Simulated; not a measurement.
Polymorphs of ZnS, the program with HSE06, rigid bands; geometry: cell and atoms relaxed with PBEsol.
- F-43m, primitive cell of 2: a = b = c = 3.788 Å, α = β = γ = 60.00°
- P6_3mc, primitive cell of 4: a = 3.7823 Å, b = 3.7823 Å, c = 6.2080 Å, α = 90.00°, β = 90.00°, γ = 120.00°

| Space group | volume per atom (Å³) | band gap | electron conductivity mass | hole conductivity mass | Seebeck coefficient, n-type 1e19 cm⁻³ |
|---|---|---|---|---|---|
| F-43m | 19.2 | 3.46 eV | 0.21 mₑ | ___ | -119 μV/K |
| P6_3mc | 19.2 | 3.53 eV | 0.21 mₑ | 1.03 mₑ | -120 μV/K |

### Question
Some entries are withheld; supply them.

### Answer

- F-43m, hole conductivity mass: 0.73 mₑ

Masses are for dilute carriers at 300 K, harmonic means over directions unless an axis is named. Seebeck coefficients are for the stated density at 300 K, with one relaxation time for all states and whether or not that doping can be reached. Spin-orbit coupling is left out.

ZnS (P6_3mc) is not the form stable at room temperature and pressure; it is a metastable, high-pressure, high- or low-temperature or hypothetical form.
